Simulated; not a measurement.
System: PbTe2 (model structure, started from the rutile type, P4₂/mnm, No. 136, 6 atoms in the cell). Method: HSE06 (PAW).

Input:

Input:
```yaml
crystal:
  lattice:
    - [6.2851453536, 0.0, 0.0]
    - [0.0, 6.2851453536, 0.0]
    - [0.0, 0.0, 5.7481961184]
  atoms:
    - { symbol: Pb, position: [0.0, 0.0, 0.0] }
    - { symbol: Pb, position: [0.5, 0.5, 0.5] }
    - { symbol: Te, position: [0.3390088518, 0.3390088518, 0.0] }
    - { symbol: Te, position: [0.8390088518, 0.1609911482, 0.5] }
    - { symbol: Te, position: [0.1609911482, 0.8390088518, 0.5] }
    - { symbol: Te, position: [0.6609911482, 0.6609911482, 0.0] }
basis:
  ecutwfc: 460
  ecutrho_ratio: 4
  xc_grid: 2
kpoints:
  mp_grid: { grid: [4, 4, 6] }
hamiltonian:
  xc: hse06
  dispersion: none
  pseudopotentials: { kind: paw }
scf:
  occupations: { method: fermi_dirac, width: 0.05 }
  convergence: { dr2_threshold: 0.0000000006 }
output:
  forces: true
  stress: true
  eigenvalues: true
```

From the output:

```
WARN output.stress: scf.exx.energy_threshold = 1e-6 eV is looser than the 6e-8 eV advised for a stress under a hybrid functional (1e-8 eV for each atom of the …
Crystal: 6 atoms, lattice volume = 227.071 Å³
Basis set: ecut = 460 eV, 5073 PW (Γ), exchange–correlation on 90×90×90 points (8 copies of the dense FFT grid, shifted against one another)
Bands: 56, of which v1, the nominal top of the filled ones, is band 46 counted from 1 (45 counted from 0)
Symmetry: 16 space group operations
Space group: P42/mnm (ITA 136), of the structure as read, at distance tolerance 6.1e-5 Å
k-points: 24 of 96
SCF iter   1: F=—  HF=-51732.036017 eV  |F-HF|=—  |Δ(HF+E_count)|=         —  Δρ=2.27e-3  dr2=1.86e-2
SCF iter   2: F=—  HF=-51732.035873 eV  |F-HF|=—  |Δ(HF+E_count)|=   1.44e-4  Δρ=1.37e-3  dr2=7.53e-3
  ...
SCF 1 converged in 10 iterations: F = -51732.034372 eV  dr2 = 1.65e-10
Crystal: 6 atoms, lattice volume = 227.071 Å³
Initial density: handed on by an earlier stage of this run
Crystal: 6 atoms, lattice volume = 227.071 Å³
Crystal: 6 atoms, lattice volume = 227.071 Å³
SCF iter   1: F=—  HF=-51756.716606 eV  |F-HF|=—  |Δ(HF+E_count)|=         —  Δρ=5.59e-7  dr2=1.76e-9
SCF iter   2: F=-51756.716606 eV  HF=-51756.716606 eV  |F-HF|=2.18e-11  |Δ(HF+E_count)|=   3.87e-9  Δρ=1.92e-7  dr2=1.20e-10
SCF 4 converged in 2 iterations: F = -51756.716606 eV  dr2 = 1.20e-10
Free energy (F): -51756.716606 eV
Internal energy: -51756.670906 eV  (E = F + TS)
E sigma→0 (E₀):  -51756.693756 eV
Fermi energy:    6.582844 eV
--- Forces (eV/Å), atoms counted from 1 ---
  atom   1  Pb     0.00000000    -0.00000000     0.00000000
  atom   2  Pb     0.00000000    -0.00000000    -0.00000000
  atom   3  Te     0.08904597     0.08904597     0.00000000
  atom   4  Te     0.08904597    -0.08904597     0.00000000
  atom   5  Te    -0.08904597     0.08904597    -0.00000000
  atom   6  Te    -0.08904597    -0.08904597    -0.00000000
--- Stress (GPa, compression-positive) ---
        0.271086       0.000000       0.000000
        0.000000       0.271086      -0.000000
        0.000000      -0.000000       1.450475
  P = ⅓ Tr σ = 0.6642 GPa (6.642 kbar)
```

The PAW data were made under PBE.

Note: the run warned that the count of filled bands differs between k points. Note: HSE06 leaves no gap here either (the bands overlap by 0.51 eV on this mesh). Note: the relaxation could raise the start's symmetry but not lower it, so the cell can be a saddle point. Note: cell and atoms aren't relaxed at this level (largest force component 0.09 eV/Å, pressure 0.7 GPa).

A model structure was made by putting elements into a prototype or built by hand; it is no filed structure, need not be a known phase, and can be a saddle point held by its symmetry.
